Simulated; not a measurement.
# Several settings converged on N₂ (Pa-3, 8 atoms in the cell)

```yaml
crystal:
  lattice:
    - [5.67825, 0.00000, 0.00000]
    - [0.00000, 5.67825, 0.00000]
    - [0.00000, 0.00000, 5.67825]
  atoms:
    - { symbol: N, position: [0.94400, 0.55600, 0.44400] }
    - { symbol: N, position: [0.44400, 0.94400, 0.55600] }
    - { symbol: N, position: [0.94400, 0.94400, 0.94400] }
    - { symbol: N, position: [0.05600, 0.05600, 0.05600] }
    - { symbol: N, position: [0.55600, 0.44400, 0.94400] }
    - { symbol: N, position: [0.55600, 0.05600, 0.44400] }
    - { symbol: N, position: [0.44400, 0.55600, 0.05600] }
    - { symbol: N, position: [0.05600, 0.44400, 0.55600] }
```

Base method: PBE (plane waves, PAW).

Base settings: basis.ecutwfc = 420 eV; kpoints.mp_grid.grid = 5 5 5; hamiltonian.xc = pbe; hamiltonian.pseudopotentials = {kind: paw} (the program's default PAW files); scf.occupations.method = fermi_dirac; scf.occupations.width = 0.02 eV.

**Zone-centre phonons against the cutoff**

In this ladder: scf.occupations.method = fixed; scf.occupations.width = default; phonons.method = dfpt; phonons.dielectric = true; phonons.rigid_motions = translations.

The mesh stays at the base's, so the ladder's end is converged at best in this setting alone.

Frequencies are those of the unrelaxed cell, without the LO-TO term of polar crystals.

Only quantities that move along the ladder and can be compared are tabulated.

| basis.ecutwfc | highest zone-centre frequency (cm⁻¹) | lowest optical frequency (cm⁻¹) |
|---|---|---|
| 210 eV | 2442.7 | 88.2 |
| 250 eV | 2315.5 | 61.4 |
| 295 eV | 2309.9 | 33.6 |
| 355 eV | 2334.4 | 47.0 |
| 420 eV | 2341.1 | 33.2 |
| 505 eV | 2340.1 | 37.0 |
| 630 eV | 2337.9 | 46.7 |

Coarsest basis.ecutwfc that holds the highest zone-centre frequency within 10 cm⁻¹ of the last step, with all finer ones: 355 eV; the step before is off by 28 cm⁻¹.

Coarsest basis.ecutwfc that holds the lowest optical frequency within 5 cm⁻¹: not settled: the last two steps still differ by 9.8 cm⁻¹, over half the tolerance, so the ladder does not show it.

**Zone-centre phonons against the mesh**

In this ladder: scf.occupations.method = fixed; scf.occupations.width = default; phonons.method = dfpt; phonons.dielectric = true; phonons.rigid_motions = translations.

Frequencies are those of the unrelaxed cell, without the LO-TO term of polar crystals.

Only quantities that move along the ladder and can be compared are tabulated.

The cutoff stays at the base's 420 eV, where this frequency is not yet settled against the cutoff, so the ladder shows convergence in the mesh alone.

| kpoints.mp_grid.grid | lowest optical frequency (cm⁻¹) |
|---|---|
| 2 2 2 | 30.8 |
| 3 3 3 | 33.6 |
| 4 4 4 | 32.9 |
| 6 6 6 | 33.2 |
| 7 7 7 | 33.0 |
| 9 9 9 | 33.2 |

Coarsest kpoints.mp_grid.grid that holds the lowest optical frequency within 2 cm⁻¹ of the last step, with all finer ones: 3 3 3; the step before is off by 2.4 cm⁻¹.

**The force threshold of a relaxation**

On N2 (R3, 8 atoms in the cell): one atom moved by 0.15 angstrom.

In this ladder: relax = atoms.

The mesh stays at the base's, so the ladder's end is converged at best in this setting alone.

Only quantities that move along the ladder and can be compared are tabulated.

```csv
relax.f_tol,free energy less the last step's (meV/atom),largest force left (eV/Å),relaxation steps
0.2 eV/Å,0.10,0.0637,4
0.1 eV/Å,0.10,0.0636,4
0.05 eV/Å,0.00,0.0019,9
0.03 eV/Å,0.01,0.0056,5
0.02 eV/Å,0.00,0.0221,7
0.01 eV/Å,0.00,0.0004,10
0.005 eV/Å,0.00,0.0003,10
0.002 eV/Å,0.00,0.0006,12
0.001 eV/Å,0.00,0.0003,11
```

Coarsest relax.f_tol that holds the free energy within 0.05 meV/atom of the last step, with all finer ones: 0.05 eV/Å; the step before is off by 0.10 meV/atom.

The largest force left does not fall steadily with the threshold, since it depends on where each run happens to stop: the run at 0.05 eV/Å ends at 0.0019 eV/Å, the one at 0.02 eV/Å at 0.0221 eV/Å, slightly above its nominal threshold.

On the base run: the starting cell has typed, rounded lattice constants, without a prior relaxation at this level. Its lattice was rescaled by up to half a per cent.

Left out of this page: 1 run of the series stopped by limits of time or memory.

Keys are those of the program.
